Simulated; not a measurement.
We consider SrZn₂As₂ (P-3m1, No. 164, 5 atoms in the cell; start mp-7770), described by HSE06 (PAW).

Run with plane-wave cutoff 460 eV, 6×6×4 k mesh (along the axes of the cell as run), Fermi–Dirac smearing 0.01 eV, scalar-relativistic PAW data made under PBE.

Cell (relaxed with PBEsol):

```
CELL_PARAMETERS angstrom
      4.18213     0.00000     0.00000
     -2.09107     3.62183     0.00000
      0.00000     0.00000     7.18519
ATOMIC_POSITIONS crystal
  Sr 0.00000 0.00000 0.00000
  Zn 0.66667 0.33333 0.37080
  Zn 0.33333 0.66667 0.62920
  As 0.66667 0.33333 0.72967
  As 0.33333 0.66667 0.27033
```

Problem. What does this level give for the band gap?

Solution. 
- band gap: 1.22 eV

Note: cell and atoms aren't relaxed at this level (largest force component 0.09 eV/Å, pressure 2.6 GPa).

Spin–orbit coupling is not included.

A start named mp-… is a Materials Project structure, which need not be a measured phase.

The program is a code for electronic structure.
